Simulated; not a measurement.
```xyz
54
Lattice="9.0457 0.0000 0.0000 -4.5228 7.8338 0.0000 0.0000 0.0000 29.5300" Properties=species:S:1:pos:R:3 pbc="T T T"
B      0.3429     1.4148     9.1157
B     -0.3600     3.8107     8.9064
B     -1.0427     6.2402     8.9064
B      2.7714     0.8142     9.3471
B      2.0752     3.2271     9.2935
B      1.4027     5.6167     8.9064
B      5.2133     0.1837     9.2935
B      4.5228     2.6113     9.8509
B      3.8423     5.0266     9.3471
B      3.1261     7.4233     9.1157
B      6.9548     1.9930     9.3471
B      6.2799     4.4230     9.2935
B     -3.4690     6.8294     9.1157
N      1.3767     0.4037     9.1392
N      0.6830     2.8282     9.0588
N      0.0000     5.2225     8.8819
N     -0.7121     7.6272     9.1553
N      3.1013     2.2207     9.4719
N      2.4385     4.6369     9.1553
N      1.7320     7.0111     9.0588
N      5.5718     1.5754     9.4719
N      4.8954     4.0377     9.4719
N      4.1841     6.4397     9.1392
N      8.0077     0.9904     9.1392
N     -1.7264     3.4035     9.1553
N     -2.4150     5.8282     9.0588
Y      0.0000     0.0000    11.5075
Y     -0.5849     3.3218    11.5264
Y     -1.3536     6.6794    11.5264
Y      2.6574     2.2108    11.9273
Y      1.9385     5.6664    11.5264
Y      5.8023     1.1960    11.9273
Y      5.1088     4.4270    11.9273
Y      7.8237     1.5093    14.6190
Y     -1.9130     4.8147    14.6354
Y      1.9180     0.3036    14.6190
Y      1.3097     3.7698    14.6354
Y      0.6033     7.0831    14.6354
Y      4.5228     2.6113    14.8847
Y      3.8268     6.0209    14.6190
Y      0.0000     0.0000    17.5964
Y     -0.6461     3.3573    17.5571
Y     -1.2922     6.7147    17.5571
Y      2.5845     2.2382    17.6133
Y      1.9384     5.5956    17.5571
Y      5.8151     1.1191    17.6133
Y      5.1690     4.4764    17.6133
Y      7.7534     1.4921    20.4199
Y     -1.9384     4.8495    20.4097
Y      1.9384     0.3730    20.4199
Y      1.2922     3.7304    20.4097
Y      0.6461     7.0877    20.4097
Y      4.5228     2.6113    20.5104
Y      3.8767     5.9686    20.4199
```

Method: PBE+D3(BJ) (plane waves to 420 eV, PAW). Spin–orbit coupling is left out. Its k-point mesh 4×4×1, Fermi–Dirac width 0.05 eV. A dipole correction is on.

### Question
Name the layers and their stacking, and give its binding and band alignment.

### Answer
Y-slab (√7×√7) on hBN (√13×√13), twisted by 174.8° (the planes next to the gap being B/N below and Y above; layers strained to one cell); the local minimum reached from a spacing of 2.1 Å, and another start can end elsewhere.
| Item | Result |
|---|---|
| step of the vacuum level across the stack (top less bottom) | +0.52 eV |
| in-plane strain of Y-slab against the same thin slab relaxed alone | -3.5 % |
| interaction energy of the frozen layers | -66.7 meV/Å² |
| interaction energy without the D3 term at this geometry | -34.0 meV/Å² |
| work functions of the lower and upper faces | 2.88 and 3.40 eV |
| estimate of the barrier from a rigid shift of the sheet's edges | withheld, since binding this strong or this close can mix the sheet's bands with the metal's |
| work function of the Y-slab alone, frozen as in the stack, at the face that met hBN | 3.47 eV |
| electron barrier by the Schottky–Mott rule, from the layers frozen as in the stack | 1.52 eV |
